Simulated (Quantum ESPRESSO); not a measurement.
# One base run on Zr2Fe3Si (P6_3/mmc, 12 atoms in the cell) and variants with one or two settings moved

```
CELL_PARAMETERS angstrom
      5.08546     0.00000     0.00000
     -2.54273     4.40414     0.00000
      0.00000     0.00000     8.33694
ATOMIC_POSITIONS crystal
  Zr 0.33333 0.66667 0.43667
  Zr 0.66667 0.33333 0.56333
  Zr 0.66667 0.33333 0.93667
  Zr 0.33333 0.66667 0.06333
  Fe 0.83060 0.66120 0.25000
  Fe 0.16940 0.33880 0.75000
  Fe 0.16940 0.83060 0.75000
  Fe 0.83060 0.16940 0.25000
  Fe 0.33880 0.16940 0.25000
  Fe 0.66120 0.83060 0.75000
  Si 0.00000 0.00000 0.00000
  Si 0.00000 0.00000 0.50000
```
Moments meant for the start (each program seeds them in its own way; μB, in the order of the atoms Zr Zr Zr Zr Fe Fe Fe Fe Fe Fe Si Si): 1.0 1.0 1.0 1.0 4.0 4.0 4.0 4.0 4.0 4.0 0.0 0.0.

Base run A: PBEsol, PSlibrary ultrasoft (PBE) pseudopotentials in Quantum ESPRESSO 7.5, self-consistent single point.

Its settings: ecutwfc = 55 Ry; ecutrho = 330 Ry; occupations = smearing; smearing = fermi-dirac; degauss = 0.0073499 Ry; nspin = 2; input_dft = pbesol; K_POINTS = automatic 5 5 2 0 0 0; conv_thr = 1e-10 Ry; mixing_beta = 0.4.

The starting cell comes from a database of computed structures (which also holds hypothetical and non-ambient phases and stackings), without a prior relaxation at this level. Its lattice was rescaled by a random factor within 2.5 % of one. The magnetic order is the one reached from the typed start; others were not searched systematically. In the base run, with a pressure of about -17 GPa the cell is away from its equilibrium volume at this level. Without a gap this mesh is coarse (it stands for a supercell whose shortest vector is 17 Å).

ΔF is the free energy per atom less that of run A. A dash stands where there is no value to compare (another energy zero or no entropy term, no result, no spin, no clean gap, or a mesh too coarse for one). 

Run A gave: pressure (GPa) -16.68; largest force (eV/Å) 0.073; size of the net moment (μB/atom) 0.68; k-points 10.

Runs:
- B: ecutrho: 330 Ry → 275 Ry
- C: conv_thr: 1e-10 Ry → 0.00073 Ry
- D: opposed starting moments (0 0 0 0 4 -4 -4 4 -4 -4 0 0 μB)
- E: ecutwfc: 55 Ry → 44 Ry; ecutrho: 330 Ry → 264 Ry
- F: nosym: default → true

**Question.** What does run C change against A?

**Answer.** The free energy hardly moves (within 1 meV/atom), the pressure goes from -16.68 to -11.87 GPa, the largest force goes from 0.073 to 0.051 eV/Å and the size of the net moment stays at 0.68 μB/atom.

**Question.** What does run E change against A?

**Answer.** The free energy rises by 16.5 meV/atom, the pressure goes from -16.68 to -17.17 GPa, the largest force stays at 0.073 eV/Å and the size of the net moment stays at 0.68 μB/atom.

**Question.** What does run D change against A?

**Answer.** The pressure goes from -16.68 to -17.16 GPa, the largest force goes from 0.073 to 0.293 eV/Å and the size of the net moment goes from 0.68 to 0.28 μB/atom.

```json
[
 {"run": "A", "ΔF (meV/atom)": "0.00", "pressure (GPa)": "-16.68", "largest force (eV/Å)": "0.073", "size of the net moment (μB/atom)": "0.68", "k-points": "10"},
 {"run": "B", "ΔF (meV/atom)": "-0.01", "pressure (GPa)": "-16.67", "largest force (eV/Å)": "0.073", "size of the net moment (μB/atom)": "0.68", "k-points": "10"},
 {"run": "C", "ΔF (meV/atom)": "0.38", "pressure (GPa)": "-11.87", "largest force (eV/Å)": "0.051", "size of the net moment (μB/atom)": "0.68", "k-points": "10"},
 {"run": "D", "ΔF (meV/atom)": "–", "pressure (GPa)": "-17.16", "largest force (eV/Å)": "0.293", "size of the net moment (μB/atom)": "0.28", "k-points": "18"},
 {"run": "E", "ΔF (meV/atom)": "16.5", "pressure (GPa)": "-17.17", "largest force (eV/Å)": "0.073", "size of the net moment (μB/atom)": "0.68", "k-points": "10"},
 {"run": "F", "ΔF (meV/atom)": "0.00", "pressure (GPa)": "-16.67", "largest force (eV/Å)": "0.073", "size of the net moment (μB/atom)": "0.68", "k-points": "26"}
]
```
